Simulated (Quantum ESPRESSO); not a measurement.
A self-consistent single point of BP (F-43m, 2 atoms in the cell) with Quantum ESPRESSO

Computed with PBE, PSlibrary ultrasoft (PBE) pseudopotentials (plane waves; Quantum ESPRESSO).

This input was run:

```fortran
&CONTROL
   calculation = 'scf',
   prefix = 'BP',
   outdir = './out',
   pseudo_dir = './',
   tprnfor = .true.,
   tstress = .true.,
/
&SYSTEM
   ibrav = 0,
   celldm(1) = 6.088721495,
   nat = 2,
   ntyp = 2,
   ecutwfc = 50,
   ecutrho = 350,
   occupations = 'fixed',
   nbnd = 12,
/
&ELECTRONS
   conv_thr = 1.0d-8,
/
ATOMIC_SPECIES
B     10.8100  B.pbe-n-rrkjus_psl.1.0.0.UPF
P     30.9738  P.pbe-n-rrkjus_psl.1.0.0.UPF
CELL_PARAMETERS {alat}
   0.000000000     0.707106781     0.707106781
   0.707106781     0.000000000     0.707106781
   0.707106781     0.707106781     0.000000000
ATOMIC_POSITIONS {crystal}
B     0.000000000    0.000000000    0.000000000
P     0.250000000    0.250000000    0.250000000
K_POINTS {automatic}
8 8 8  1 1 1
```

Output (repeated stretches shortened):

```
     file B.pbe-n-rrkjus_psl.1.0.0.UPF: wavefunction(s)  2S renormalized
     Message from routine setup:
     using ibrav=0 with symmetry is DISCOURAGED, use correct ibrav instead
     G-vector sticks info
     --------------------
     sticks:   dense  smooth     PW     G-vecs:    dense   smooth      PW
     Sum         889     511    163                17573     7631    1459

     bravais-lattice index     =            0
     lattice parameter (alat)  =       6.0887  a.u.
     unit-cell volume          =     159.6112 (a.u.)^3
     number of atoms/cell      =            2
     number of atomic types    =            2
     number of electrons       =         8.00
     number of Kohn-Sham states=           12
     kinetic-energy cutoff     =      50.0000  Ry
     charge density cutoff     =     350.0000  Ry
     scf convergence threshold =      1.0E-08
     mixing beta               =       0.7000
     number of iterations used =            8  plain     mixing
     Exchange-correlation= PBE
                           (   1   4   3   4   0   0   0)

     crystal axes: (cart. coord. in units of alat)
               a(1) = (   0.000000   0.707107   0.707107 )
               a(2) = (   0.707107   0.000000   0.707107 )
               a(3) = (   0.707107   0.707107   0.000000 )

     reciprocal axes: (cart. coord. in units 2 pi/alat)
               b(1) = ( -0.707107  0.707107  0.707107 )
               b(2) = (  0.707107 -0.707107  0.707107 )
               b(3) = (  0.707107  0.707107 -0.707107 )

     ./B.pbe-n-rrkjus_psl.1.0.0.UPF
     Pseudo is Ultrasoft + core correction, Zval =  3.0
     Using radial grid of 1059 points,  4 beta functions with:
     Q(r) pseudized with 0 coefficients

     ./P.pbe-n-rrkjus_psl.1.0.0.UPF
     Pseudo is Ultrasoft + core correction, Zval =  5.0
     Using radial grid of 1147 points,  6 beta functions with:
     Q(r) pseudized with 0 coefficients

     atomic species   valence    mass     pseudopotential
     B                 3.00    10.81000     B ( 1.00)
     P                 5.00    30.97380     P ( 1.00)

     24 Sym. Ops. (no inversion) found

   Cartesian axes

     site n.     atom                  positions (alat units)
         1        B      tau(   1) = (   0.0000000   0.0000000   0.0000000  )
         2        P      tau(   2) = (   0.3535534   0.3535534   0.3535534  )

     number of k points=    60
                       cart. coord. in units 2pi/alat
        k(    1) = (   0.0441942   0.0441942   0.0441942), wk =   0.0078125
        k(    2) = (   0.1325825   0.1325825  -0.0441942), wk =   0.0234375
        k(    3) = (   0.2209709   0.2209709  -0.1325825), wk =   0.0234375
   [... 57 lines left out ...]

     Dense  grid:    17573 G-vectors     FFT dimensions: (  40,  40,  40)

     Smooth grid:     7631 G-vectors     FFT dimensions: (  27,  27,  27)

     Initial potential from superposition of free atoms

     starting charge       7.9996, renormalised to       8.0000

     Self-consistent Calculation

     iteration #  1     ecut=    50.00 Ry     beta= 0.70
     Davidson diagonalization with overlap
     ethr =  1.00E-02,  avg # of iterations =  6.6

     total energy              =     -20.38345599 Ry
     estimated scf accuracy    <       0.15733821 Ry

     iteration #  2     ecut=    50.00 Ry     beta= 0.70
     Davidson diagonalization with overlap
     ethr =  1.97E-03,  avg # of iterations =  1.3

     total energy              =     -20.41368937 Ry
     estimated scf accuracy    <       0.03257797 Ry

     iteration #  3     ecut=    50.00 Ry     beta= 0.70
     Davidson diagonalization with overlap
     ethr =  4.07E-04,  avg # of iterations =  1.3

     total energy              =     -20.42067395 Ry
     estimated scf accuracy    <       0.00083198 Ry

     iteration #  4     ecut=    50.00 Ry     beta= 0.70
     Davidson diagonalization with overlap
     ethr =  1.04E-05,  avg # of iterations =  4.9

     total energy              =     -20.42077753 Ry
     estimated scf accuracy    <       0.00001585 Ry

     iteration #  5     ecut=    50.00 Ry     beta= 0.70
     Davidson diagonalization with overlap
     ethr =  1.98E-07,  avg # of iterations =  2.2

     total energy              =     -20.42078028 Ry
     estimated scf accuracy    <       0.00000033 Ry

     iteration #  6     ecut=    50.00 Ry     beta= 0.70
     Davidson diagonalization with overlap
     ethr =  4.13E-09,  avg # of iterations =  2.1

     End of self-consistent calculation

          k = 0.0442 0.0442 0.0442 (   941 PWs)   bands (ev):

    -6.2253   8.4890   8.9423   8.9423  12.6234  12.6234  12.6817  16.4648
    20.7398  20.7481  20.7481  24.5089

          k = 0.1326 0.1326-0.0442 (   937 PWs)   bands (ev):

    -5.8555   6.7208   7.8231   8.7645  12.9488  13.1546  13.6518  17.2743
    19.4123  20.6319  21.7566  24.5395

   [... 58 blocks of this kind left out ...]

     highest occupied, lowest unoccupied level (ev):     8.9423   10.5257

!    total energy              =     -20.42078037 Ry
     estimated scf accuracy    <          5.6E-09 Ry

     The total energy is the sum of the following terms:
     one-electron contribution =       6.58443694 Ry
     hartree contribution      =       1.27889780 Ry
     xc contribution           =      -7.38659316 Ry
     ewald contribution        =     -20.89752195 Ry

     convergence has been achieved in   6 iterations

     Forces acting on atoms (cartesian axes, Ry/au):

     atom    1 type  1   force =    -0.00000000   -0.00000000   -0.00000000
     atom    2 type  2   force =     0.00000000    0.00000000    0.00000000

     Total force =     0.000000     Total SCF correction =     0.000000

          total   stress  (Ry/bohr**3)                   (kbar)     P=       -5.88
  -0.00003995  -0.00000000  -0.00000000           -5.88       -0.00       -0.00
  -0.00000000  -0.00003995  -0.00000000           -0.00       -5.88       -0.00
  -0.00000000  -0.00000000  -0.00003995           -0.00       -0.00       -5.88

   JOB DONE.
```

The run converged in 6 iterations.

The starting cell comes from a database of computed structures (which also holds hypothetical and non-ambient phases and stackings), without a prior relaxation at this level. Its lattice was rescaled by a random factor within 2.5 % of one. Another mesh or the band path of this cell gives a smaller gap, so this value is not converged in the mesh.
